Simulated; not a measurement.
LiAlO2 (R-3m, No. 166, 4 atoms in the cell; start mp-8001; a measured phase of this formula has another space group) was calculated with PBE (PAW).

Run with plane-wave cutoff 500 eV, 16×16×16 k mesh, Fermi–Dirac smearing 0.05 eV, scalar-relativistic PAW data made under PBE.

Cell (relaxed at this level):

```
AlLiO2
1.0
    1.41282     0.81569     4.78379
   -1.41282     0.81569     4.78379
    0.00000    -1.63139     4.78379
Li Al O
1 1 2
Direct
  0.00000   0.00000   0.00000
  0.50000   0.50000   0.50000
  0.23836   0.23836   0.23836
  0.76164   0.76164   0.76164
```

Q: Estimate the band gap that the calculation returns.

A: 
band gap: 6.17 eV (on the SCF k mesh)

Note: the relaxation could not lower the start's symmetry, so the cell can be a saddle point above a distorted one.

The computed numbers hold no vibrational or temperature effects.

A start named mp-… is a Materials Project structure, which need not be a measured phase.
